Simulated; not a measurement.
## Be: biaxial strain −1.50 %, plane normal [001], relaxed out of plane

The reference is Be in the hcp (Mg type) structure (space group P6_3/mmc, No. 194; a = 2.263 Å, c = 3.566 Å; relaxed with 0.1 eV smearing). Axes: x lies along a and z along c of the hexagonal cell.

One thing is altered: biaxial strain −1.50 %, plane normal [001], relaxed out of plane (Cartesian); in-plane vectors clamped, the third vector and the atoms free.

Computed with DFT with PBE, PAW potentials and a 420 eV plane-wave cutoff, no SOC. Γ-centred 29×29×16 mesh, Fermi–Dirac width 0.1 eV.

| quantity | base | changed | shift |
|---|---|---|---|
| volume per atom | 7.91 Å³ | 7.68 Å³ | -0.23 Å³ |
| space group | P6_3/mmc (No. 194) | P6_3/mmc (No. 194) | – |
| shortest interatomic distance | 2.211 Å | 2.200 Å | -0.011 Å |
| band gap | zero | zero | – |
| out-of-plane strain | – | +0.07 % | – |
| mean in-plane stress (compression positive) | – | +5.5 GPa | – |

Stability against distortions was not tested.
